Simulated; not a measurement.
# rock-salt BaO (1 1 1) on silicon (1 1 1) (film strained to the substrate, started from cuts of the bulks and a machine-learned relaxation; metallic at this level, with no gap by band count; slabs Si10 and Ba4O4, which can lie off the formulas)

A periodic stack without vacuum, rock-salt BaO (1 1 1) on silicon (1 1 1) (film strained to the substrate, started from cuts of the bulks and a machine-learned relaxation; metallic at this level, with no gap by band count; slabs Si10 and Ba4O4, which can lie off the formulas): substrate slab Si10, film Ba4O4, surface cells [[0, -1], [1, -1]] and [[0, -1], [1, -1]], film strained by -1.9 and -1.9 %, outermost planes Si/Si and O/Ba as cut, which need not be the usual terminations and can put a slab off its formula.

The start was prepared with a machine-learned potential, and the result is one local minimum, with the in-plane cell held and forces under 0.04 eV/Å; the film can end far from its bulk form.

Values marked by level come from PBE (plane waves to 420 eV, PAW); HSE06 (plane waves to 420 eV, PAW). Geometries and values that name no level are of the first. No spin–orbit coupling; PBE gaps are too small against experiment. Its k-point mesh 7×7×1, Fermi–Dirac width 0.05 eV. HSE06 ran on meshes of its own (6×6×6, 3×3×5); its edges and gaps are taken over the mesh and over extra points off it, mostly where PBE has its edges.

- interface area = 13.0 Å²
- period = 29.51 Å
- heights between the nearest atoms of the two slabs at the two interfaces = 1.66 and 2.57 Å
- Ba–Si contacts across the interfaces within 1.22 times the sum of covalent radii = 6, mean 3.60 Å
- O–Si contacts across the interfaces within 1.22 times the sum of covalent radii = 1, mean 1.66 Å
- two interfaces = unlike, so that offsets are their mean
- valence offset, film less substrate (PBE, at the middle of a substrate layer that carries a field) = -2.19 eV
- valence offset, film less substrate (HSE06 edges on the PBE line-up, at the middle of a substrate layer that carries a field) = -2.79 eV
- conduction offset (HSE06 edges on the PBE line-up, at the middle of a substrate layer that carries a field) = -0.67 eV
- spin-polarised check at this geometry = falls back to no moment
- slope of the mean potential energy in the substrate = -2.7 MV/cm × e

```yaml
crystal:
  lattice:
    - [3.86333, -0.00366, 0.20370]
    - [1.92999, 3.34650, 0.22345]
    - [0.32602, 2.23713, 29.67167]
  atoms:
    - { symbol: Si, position: [0.57828, 0.17719, 0.04180] }
    - { symbol: Si, position: [0.57800, 0.09743, 0.12075] }
    - { symbol: Si, position: [0.91138, 0.40416, 0.14776] }
    - { symbol: Si, position: [0.91110, 0.32385, 0.22819] }
    - { symbol: Si, position: [0.24445, 0.63103, 0.25485] }
    - { symbol: Si, position: [0.24433, 0.55078, 0.33513] }
    - { symbol: Si, position: [0.57763, 0.85790, 0.36187] }
    - { symbol: Si, position: [0.57855, 0.77478, 0.44225] }
    - { symbol: Si, position: [0.91180, 0.07070, 0.47998] }
    - { symbol: Si, position: [0.24484, 0.36352, 0.52106] }
    - { symbol: Ba, position: [0.91146, 0.92739, 0.62476] }
    - { symbol: Ba, position: [0.24663, 0.14696, 0.73532] }
    - { symbol: Ba, position: [0.58025, 0.37014, 0.84510] }
    - { symbol: Ba, position: [0.91230, 0.59687, 0.95465] }
    - { symbol: O, position: [0.24469, 0.30769, 0.57723] }
    - { symbol: O, position: [0.57924, 0.53542, 0.68044] }
    - { symbol: O, position: [0.91305, 0.75673, 0.79209] }
    - { symbol: O, position: [0.24556, 0.98008, 0.90416] }
```
